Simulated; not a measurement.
A 55-atom cell of C interstitial in bcc Ta, charge 0, off equilibrium (a step of a relaxation). Computed with PBE, PAW (plane waves to 420 eV). 4×4×4 shifted k-points, no spin polarisation. The relaxation began from host sites. No random moves were made, so the site's symmetry is held. Other starts of this defect can end lower.

```
55
Lattice="9.957 0.000 0.000 0.000 9.957 0.000 0.000 0.000 9.957" Properties=species:S:1:pos:R:3 pbc="T T T"
Ta     0.003     0.003     0.000
Ta     1.659     1.659     1.859
Ta    -0.012    -0.012     3.333
Ta     1.659     1.659     4.979
Ta    -0.012    -0.012     6.624
Ta     1.659     1.659     8.098
Ta     0.003     3.316     0.000
Ta     1.659     4.985     1.662
Ta    -0.012     3.331     3.333
Ta     1.659     4.980     4.979
Ta    -0.012     3.331     6.624
Ta     1.659     4.985     8.295
Ta    -0.001     6.638     0.000
Ta     1.659     8.291     1.662
Ta     0.000     6.638     3.320
Ta     1.659     8.296     4.979
Ta     0.000     6.638     6.637
Ta     1.659     8.291     8.295
Ta     3.316     0.003     0.000
Ta     4.985     1.659     1.662
Ta     3.331    -0.012     3.333
Ta     4.980     1.659     4.979
Ta     3.331    -0.012     6.624
Ta     4.985     1.659     8.295
Ta     3.316     3.316     0.000
Ta     4.978     4.978     1.659
Ta     3.331     3.331     3.333
Ta     4.978     4.978     4.979
Ta     3.331     3.331     6.624
Ta     4.978     4.978     8.298
Ta     3.321     6.638     0.000
Ta     4.978     8.298     1.659
Ta     3.319     6.638     3.320
Ta     4.978     8.298     4.979
Ta     3.319     6.638     6.637
Ta     4.978     8.298     8.298
Ta     6.638    -0.001     0.000
Ta     8.291     1.659     1.662
Ta     6.638     0.000     3.320
Ta     8.296     1.659     4.979
Ta     6.638     0.000     6.637
Ta     8.291     1.659     8.295
Ta     6.638     3.321     0.000
Ta     8.298     4.978     1.659
Ta     6.638     3.319     3.320
Ta     8.298     4.978     4.979
Ta     6.638     3.319     6.637
Ta     8.298     4.978     8.298
Ta     6.638     6.638     0.000
Ta     8.298     8.298     1.659
Ta     6.638     6.638     3.321
Ta     8.298     8.298     4.979
Ta     6.638     6.638     6.637
Ta     8.298     8.298     8.298
C      1.659     1.659     0.000
```

### Question
Which atoms (counted from 1) feel the largest forces, and how much energy is released by the end of this relaxation?

### Answer

```tsv
atom	Fx	Fy	Fz	size (eV/Å)
Ta2	0.00	0.00	5.37	5.37
Ta6	0.00	0.00	-5.37	5.37
Ta7	0.53	-0.53	0.00	0.75
Ta1	0.53	0.53	0.00	0.75
Ta25	-0.53	-0.53	0.00	0.75
Ta19	-0.53	0.53	0.00	0.75
```
Relaxation lowers the energy by 1.21 eV.
